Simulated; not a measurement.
Functionals compared on the (0001) surface of beta Ge3N4 in its 1x1 cell (cut with top plane 3 Ge + 4 N, bottom plane 3 Ge + 4 N), outermost plane spacing 1.56 Å in the ideal cut, in the program (plane waves, PAW). The structure was relaxed with PBE; the other rows are single points on it, each with its references at the same level. Cutoff 420 eV (500 eV for r2SCAN). HSE06 used the coarser mesh 2x2x1.

Set-up: 56 atoms, Ge24N32, 10.9 Å thick at the start; mesh 4x4x1; 0.025 eV smearing; dipole correction on; all atoms relaxed; start symmetry kept, larger cells not searched; no spin, no spin-orbit, no U. These notes are the PBE run's.

A dash marks a value that is undefined for that row or was read on another mesh.

```
functional  surface energy (J/m²)  ionisation potential (eV)  gap of the slab on its k-mesh (eV)  highest filled level below the top vacuum level (eV)         rough cost of the single point
----------  ---------------------  -------------------------  ----------------------------------  ----------------------------------------------------  -------------------------------------
PBE                          1.91                       6.03                                1.00                                                  6.01                                      –
LDA                          2.31                       6.34                                0.95                                                  6.32               roughly 2.9 core-minutes
PBEsol                       2.11                       6.07                                0.97                                                  6.06          around 3 core-minutes (rough)
RPBE                         1.71                       5.91                                1.05                                                  5.89            very roughly 3 core-minutes
r2SCAN                          ?                          ?                                   ?                                                     ?  about 6 core-minutes (a rough figure)
HSE06                        2.23                       6.90                                   –                                                     –         around 40 core-minutes (rough)
```

**Question.** Fill in the missing entries.

**Answer.** 
- r2SCAN, surface energy (J/m²): 2.23
- r2SCAN, ionisation potential (eV): 6.33
- r2SCAN, gap of the slab on its k-mesh (eV): 1.34
- r2SCAN, highest filled level below the top vacuum level (eV): 6.29

The program is a code for electronic structure.
